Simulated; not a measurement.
Starting structure for OH on the 1x1 (100) surface of rock-salt TiC (cut with top plane C + Ti), one in a 2x2 cell, started at the site 'top Ti'.

```yaml
crystal:
  lattice:
    - [6.12783, 0.00000, 0.00000]
    - [0.00000, 6.12783, 0.00000]
    - [0.00000, 0.00000, 25.50000]
  atoms:
    - { symbol: C, position: [0.00000, 0.00000, 0.37102] }
    - { symbol: C, position: [0.00000, 0.50000, 0.37102] }
    - { symbol: C, position: [0.50000, 0.00000, 0.37102] }
    - { symbol: C, position: [0.50000, 0.50000, 0.37102] }
    - { symbol: Ti, position: [0.25000, 0.25000, 0.37574] }
    - { symbol: Ti, position: [0.25000, 0.75000, 0.37574] }
    - { symbol: Ti, position: [0.75000, 0.25000, 0.37574] }
    - { symbol: Ti, position: [0.75000, 0.75000, 0.37574] }
    - { symbol: C, position: [0.25000, 0.25000, 0.45751] }
    - { symbol: C, position: [0.25000, 0.75000, 0.45751] }
    - { symbol: C, position: [0.75000, 0.25000, 0.45751] }
    - { symbol: C, position: [0.75000, 0.75000, 0.45751] }
    - { symbol: Ti, position: [0.00000, 0.00000, 0.45820] }
    - { symbol: Ti, position: [0.00000, 0.50000, 0.45820] }
    - { symbol: Ti, position: [0.50000, 0.00000, 0.45820] }
    - { symbol: Ti, position: [0.50000, 0.50000, 0.45820] }
    - { symbol: C, position: [0.00000, 0.00000, 0.54249] }
    - { symbol: C, position: [0.00000, 0.50000, 0.54249] }
    - { symbol: C, position: [0.50000, 0.00000, 0.54249] }
    - { symbol: C, position: [0.50000, 0.50000, 0.54249] }
    - { symbol: Ti, position: [0.25000, 0.25000, 0.54180] }
    - { symbol: Ti, position: [0.25000, 0.75000, 0.54180] }
    - { symbol: Ti, position: [0.75000, 0.25000, 0.54180] }
    - { symbol: Ti, position: [0.75000, 0.75000, 0.54180] }
    - { symbol: C, position: [0.25000, 0.25000, 0.62898] }
    - { symbol: C, position: [0.25000, 0.75000, 0.62898] }
    - { symbol: C, position: [0.75000, 0.25000, 0.62898] }
    - { symbol: C, position: [0.75000, 0.75000, 0.62898] }
    - { symbol: Ti, position: [0.00000, 0.00000, 0.62426] }
    - { symbol: Ti, position: [0.00000, 0.50000, 0.62426] }
    - { symbol: Ti, position: [0.50000, 0.00000, 0.62426] }
    - { symbol: Ti, position: [0.50000, 0.50000, 0.62426] }
    - { symbol: O, position: [0.50000, 0.00000, 0.71447] }
    - { symbol: H, position: [0.58976, 0.00000, 0.74584] }
```

Level of theory: PBE (plane waves to 420 eV, PAW).

Slab: 34 atoms, 6.6 Å thick at the start under the adsorbate (thin: gaps and levels are the slab's own); k 5x5x1, smearing 0.1 eV, dipole-corrected; 16 atoms held, the rest relaxed; symmetry of the start imposed; spin-polarised, no spin-orbit, no U, no dispersion correction. Held atoms (counted from 1): 1, 2, 3, 4, 5, 6, 7, 8, 9, 10, 11, 12, 13, 14, 15, 16.

**Question.** Which atoms move most when this structure relaxes, how far, and what energy is gained?

**Answer.** the energy falls by 1.09 eV. At the end it is bonded to Ti. In PBE it is, or lies within 0.03 eV of, the lowest of the starts that converged. Moves over a fifth of the largest (Å, atoms counted from 1):

```tsv
atom	Δx	Δy	Δz
Ti31	0.00	0.00	0.35
H34	0.19	0.00	-0.26
O33	0.01	0.00	-0.10
```

Path of the relaxation:

| step | E − E_final (eV) | largest force component (eV/Å) |
|---|---|---|
| 1 | 1.092 | 3.535 |
| 2 | 0.414 | 2.655 |
| 3 | 0.171 | 3.279 |
| 4 | 0.104 | 2.633 |
| 6 | 0.006 | 0.254 |
| 7 | 0.001 | 0.151 |
| 8 | 0.000 | 0.015 |
| 9 | 0.000 | 0.015 |
